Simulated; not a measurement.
Start from ZnO in the wurtzite structure (space group P6_3mc, No. 186; a = 3.230 Å, c = 5.215 Å).

The change: a fraction x = 0.75 of the O sites is given to S, ordered in a cell of 8 atoms (starting symmetry P3m1) and fully relaxed.

The other end (x = 1) is ZnS in the wurtzite structure (space group P6_3mc, No. 186): 19.23 Å³/atom, gap 2.15 eV (both with PBEsol).

Levels (PAW): PBEsol (420 eV, no SOC); r2SCAN (500 eV, no SOC); HSE06 (420 eV, scalar-relativistic without spin-orbit coupling).

One geometry, relaxed with PBEsol, under each level:

```json
[
 {"level": "PBEsol", "band gap": "0.74 eV", "pressure": "0.00 GPa"},
 {"level": "r2SCAN", "band gap": "1.27 eV", "pressure": "1.34 GPa"},
 {"level": "HSE06", "band gap": "2.03 eV", "pressure": "–"}
]
```

Single points use the geometry relaxed with PBEsol. Their cutoffs differ, which shifts pressures a little. These are small ordered cells, not random alloys; other orderings at the same x differ. No phonon test of stability was made.
